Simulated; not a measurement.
Mg2Sn under a change: biaxial strain −0.83 %, plane normal [111], relaxed out of plane

Take Mg₂Sn (space group Fm-3m, No. 225; a = 6.818 Å; relaxed with 0.1 eV smearing) as the base. Axes: x, y, z lie along the cube axes.

It is then changed as follows: biaxial strain −0.83 %, plane normal [111], relaxed out of plane (Cartesian); in-plane vectors clamped, the third vector and the atoms free.

Computed with PBE (PAW; 420 eV plane waves; scalar-relativistic without spin-orbit coupling). k-mesh 15×15×15 (Γ-centred); smearing 0.1 eV (Fermi–Dirac).

```json
[
 {"quantity": "shortest interatomic distance", "base": "2.952 Å", "changed": "2.935 Å", "shift": "-0.017 Å"},
 {"quantity": "energy relative to the base (free energy F)", "base": "0 meV/atom", "changed": "+1.0 meV/atom", "shift": "+1.0 meV/atom"},
 {"quantity": "pressure (mean of the normal stresses, compression positive)", "base": "0.0 GPa", "changed": "0.5 GPa", "shift": "+0.5 GPa"},
 {"quantity": "band gap", "base": "zero", "changed": "zero", "shift": "–"},
 {"quantity": "out-of-plane strain", "base": "–", "changed": "+0.44 %", "shift": "–"},
 {"quantity": "ratio −ε⊥/ε∥", "base": "–", "changed": "0.52", "shift": "–"}
]
```

Stability against distortions was not tested.
